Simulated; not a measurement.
**Several settings converged on K (P-1, 2 atoms in the cell)**

```xyz
2
Lattice="4.4012 0.0000 0.0000 -0.0015 4.4058 0.0000 -2.1393 -2.1807 7.9861" Properties=species:S:1:pos:R:3 pbc="T T T"
K      0.0164     1.0989     5.9947
K      2.2440     1.1262     1.9914
```

Base method: LDA (PW92), default PAW files made with PBE (plane waves).

Base settings: basis.ecutwfc = 420 eV; kpoints.mp_grid.grid = 8 8 4; hamiltonian.xc = lda; hamiltonian.pseudopotentials = {kind: paw} (the program's default PAW files); scf.occupations.method = gaussian; scf.occupations.width = 0.1 eV.

Core times come from one kind of shared machine, to one figure; runs under 30 s give none.

**Zone-centre phonons against the cutoff**

In this ladder: phonons.method = dfpt.

The mesh stays at the base's, so the ladder's end is converged at best in this setting alone.

Frequencies are those of the unrelaxed cell, without the LO-TO term of polar crystals.

Only quantities that move along the ladder and can be compared are tabulated.

```csv
basis.ecutwfc,highest zone-centre frequency (cm⁻¹),core time / last (rough)
210 eV,71.3,–
250 eV,65.9,–
295 eV,67.4,–
355 eV,66.8,0.5
420 eV,66.8,0.5
505 eV,66.8,0.8
630 eV,66.8,1
```

Coarsest basis.ecutwfc that holds the highest zone-centre frequency within 2 cm⁻¹ of the last step, with all finer ones: 250 eV; the step before is off by 4.5 cm⁻¹.

**Zone-centre phonons against the mesh**

In this ladder: phonons.method = dfpt.

Frequencies are those of the unrelaxed cell, without the LO-TO term of polar crystals.

Only quantities that move along the ladder and can be compared are tabulated.

```csv
kpoints.mp_grid.grid,highest zone-centre frequency (cm⁻¹),core time / last (rough)
2 2 1,56.7,–
3 3 2,65.4,–
4 4 2,69.3,–
5 5 3,61.3,–
6 6 4,72.1,0.06
9 9 5,67.6,0.1
12 12 6,65.9,0.3
14 14 8,66.5,1
```

Coarsest kpoints.mp_grid.grid that holds the highest zone-centre frequency within 2 cm⁻¹ of the last step, with all finer ones: 9 9 5, at about 0.1 of the last step's time; the step before is off by 5.7 cm⁻¹.

**The force threshold of a relaxation**

On K (P-1, 2 atoms in the cell): one atom moved by 0.15 angstrom.

In this ladder: relax = atoms.

The mesh stays at the base's, so the ladder's end is converged at best in this setting alone.

Only quantities that move along the ladder and can be compared are tabulated.

```csv
relax.f_tol,free energy less the last step's (meV/atom),largest force left (eV/Å),relaxation steps,core time / last (rough)
0.2 eV/Å,2.13,0.0517,2,–
0.1 eV/Å,2.13,0.0517,2,–
0.05 eV/Å,0.05,0.0017,3,–
0.03 eV/Å,0.08,0.0056,3,0.4
0.02 eV/Å,0.08,0.0057,3,0.4
0.01 eV/Å,0.01,0.0024,7,0.8
0.005 eV/Å,0.00,0.0008,7,0.9
0.002 eV/Å,0.00,0.0001,8,0.8
0.001 eV/Å,0.00,0.0000,8,1
```

Coarsest relax.f_tol that holds the free energy within 1 meV/atom of the last step, with all finer ones: 0.05 eV/Å; the step before is off by 2.1 meV/atom.

Coarsest relax.f_tol that holds the largest force left within 0.01 eV/Å of the last step, with all finer ones: 0.05 eV/Å; the step before is off by 0.052 eV/Å.

Two neighbours can agree and both be off: 0.2 eV/Å and 0.1 eV/Å differ by 0.00 meV/atom in the free energy, yet lie about 2.1 meV/atom from the last step.

On the base run: the starting cell comes from a database of computed structures (which also holds hypothetical and non-ambient phases and stackings), without a prior relaxation at this level. Its lattice was rescaled by up to half a per cent.

Left out of this page: 1 run of the series stopped by limits of time or memory.

Keys are those of the program.
